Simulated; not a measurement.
EuO under a change: 5 layers

The reference is EuO in the rock salt structure (space group Fm-3m, No. 225; a = 5.047 Å; ferromagnetic). Axes: x, y, z lie along the cube axes.

Modification: a free-standing slab of 5 layers (10 atoms, 2 a layer) is cut normal to the z axis, with 15 Å of vacuum and the in-plane cell held at bulk.

Method: r2SCAN, PAW, cutoff 500 eV, no spin-orbit coupling. Γ-centred 13×13×1 mesh, Fermi–Dirac width 0.05 eV, for the changed cell.

```csv
quantity,base,changed,shift
layer's space group (with vacuum),–,P4/mmm (No. 123),–
shortest interatomic distance,2.523 Å,2.397 Å,-0.126 Å
band gap,zero,zero,–
magnetic state,ferromagnetic,ferromagnetic,–
largest site moment,6.65 μB,6.67 μB,+0.026 μB
excess energy per area of both faces (slab less bulk energy over the cell's area: twice a surface energy) (uncertain by up to 0.1 J/m²),–,1.3 J/m²,–
thickness between the outermost nuclei,–,10.12 Å,–
change of the spacing d12 from its bulk value of 2.523 Å,–,-3.3 %,–
change of the spacing d23 from its bulk value of 2.523 Å,–,+0.9 %,–
```

The magnetic state is the one reached from the starting moments; the real material's order can differ, and small cells can't hold many antiferromagnetic ones. The state of the 4f shell was not checked for lower solutions. Slab and bulk use different k-meshes, which limits the precision of the excess energy. No phonon test of stability was made. No Hubbard U is applied, and correlation can decide whether such a compound is a metal.
